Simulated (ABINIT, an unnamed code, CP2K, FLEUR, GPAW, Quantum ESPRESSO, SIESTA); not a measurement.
## One structure in several programs: NaSbF₆ (Fm-3m, 8 atoms in the cell)

Self-consistent single point.

```
CELL_PARAMETERS angstrom
      0.00000     4.10773     4.10773
      4.10773     0.00000     4.10773
      4.10773     4.10773     0.00000
ATOMIC_POSITIONS crystal
  Na 0.50000 0.50000 0.50000
  Sb 0.00000 0.00000 0.00000
  F  0.77128 0.77128 0.22872
  F  0.22872 0.22872 0.77128
  F  0.22872 0.77128 0.77128
  F  0.77128 0.22872 0.22872
  F  0.77128 0.22872 0.77128
  F  0.22872 0.77128 0.22872
```

All programs got the same cell, k-point mesh and kind of occupations (in the unnamed code's words: kpoints.mp_grid.grid = 5 5 5; scf.occupations.method = fermi_dirac; scf.occupations.width = 0.01 eV); potentials, basis and cutoffs are each program's usual ones.

```
code                                                                                                                                 model  pressure (GPa)  largest force (eV/Å)  gap on the mesh (eV)  k-points           cutoff
----------------  ------------------------------------------------------------------------------------------------------------------------  --------------  --------------------  --------------------  --------  ---------------
SIESTA            LDA PW92, numerical atomic orbitals TZP, PseudoDojo LDA standard norm-conserving potentials (rewritten from UPF to PSML)            0.18                 0.851                 4.901        63      grid 400 Ry
unnamed                                                                                        LDA (PW92), default PAW files made with PBE           -0.34                 0.245                 5.315        10           420 eV
CP2K                                                  LDA (Pade form), GPW, DZVP-MOLOPT-SR-GTH basis, GTH-PADE potentials (GTH_POTENTIALS)            3.05                 0.868                 5.082        63      grid 950 Ry
Quantum ESPRESSO                                                                       LDA (PZ), GBRV 1.5 ultrasoft (LDA) pseudopotentials            1.21                 0.463                 5.252        10            40 Ry
ABINIT                                                                                                  LDA (PW92), PAW (JTH v2.0 LDA PAW)           -1.28                 0.005                 5.273        10            30 Ha
FLEUR                                                     LDA (Vosko-Wilk-Nusair), all-electron FLAPW (FLEUR), scalar-relativistic valence               –                 0.075                 5.331        10  Kmax 4.8 1/bohr
GPAW                                                                         LDA (Perdew-Wang 92), GPAW PAW datasets LDA (gpaw-data 1.0.1)               –                 0.124                 5.302        10           950 eV
```

A dash marks a value that a program does not give, or that is left out as unsure.

Gaps are read on the mesh.

The spread over the programs that give each value: pressure within 4.33 GPa; largest force within 0.863 eV/Å; gap on the mesh within 0.430 eV.

The starting cell comes from a database of computed structures (which also holds hypothetical and non-ambient phases and stackings), without a prior relaxation at this level. Its lattice was rescaled by a random factor within 2.5 % of one. On the unnamed code's run: Spin-orbit coupling is off.

Q: Why do the programs differ, and what cannot be compared?

A: Differences of this kind can come from the potentials, where these differ, and from what each basis and cutoff leave unconverged. The valence holds different numbers of electrons (SIESTA 66, the unnamed code 66, CP2K 56, Quantum ESPRESSO 66, ABINIT 66, FLEUR 66, GPAW 64). The zero of total energies and Fermi levels follows the potentials and each program's conventions, so they are not compared here. SIESTA and CP2K use small atom-centred bases, whose incompleteness enters pressures, forces and empty levels differently from a plane-wave cutoff. FLEUR treats all electrons, but the usual bases taken here (sphere radii, linearisation, local orbitals, empty states) were not tested for convergence, so the values are no reference for the others. The unnamed code's pressure is given at a fixed set of plane waves, as the other plane-wave codes print theirs; with its correction for the finite basis it is 0.43 GPa (the shift of 0.77 GPa shows how far the cutoff is from converged). The pressure of GPAW is left out: its cutoff lies under the one at which its stress was checked. The same LDA comes in different parametrisations, which differ slightly. The programs reduce the same mesh by symmetry to different extents, which changes the work and not the result. In the pressure, CP2K (by 3.39) and Quantum ESPRESSO (by 1.55) lie more than 1 GPa from the median of the plane-wave programs. In the gap, SIESTA (by 0.387) and CP2K (by 0.206) lie more than 0.12 eV from the median of the plane-wave programs.

Keys are those of the unnamed code.
